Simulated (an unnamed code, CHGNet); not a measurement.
For 1T (CdI2-type) MgBr2, the machine-learned potential CHGNet 0.3.0 (trained on PBE and PBE+U data) gives:

- lattice constant a = 3.929 Å
- lattice parameter c = 6.430 Å

**Question.** What does r²SCAN (unnamed code, plane waves, PAW) give for the same quantities?

**Answer.** 
- lattice constant a: 3.852 Å (falls by 2.0 %)
- lattice parameter c: 6.531 Å (rises by 1.6 %)

Changes are worked out from the printed values.

Unless a cell is named, each level is at its own relaxed cell (CHGNet 0.3.0 28.65, r²SCAN 27.98 Å³/atom).

Caveats: the cell comes from a level without a dispersion term, which matters for the spacing of layers, chains or molecules (r²SCAN); the cell has a smaller c/a than r²SCAN's, in the same 1T structure (CHGNet 0.3.0). The unnamed code's density-functional and Hartree–Fock values are scalar-relativistic unless marked +SOC, with PAW data made under PBE.
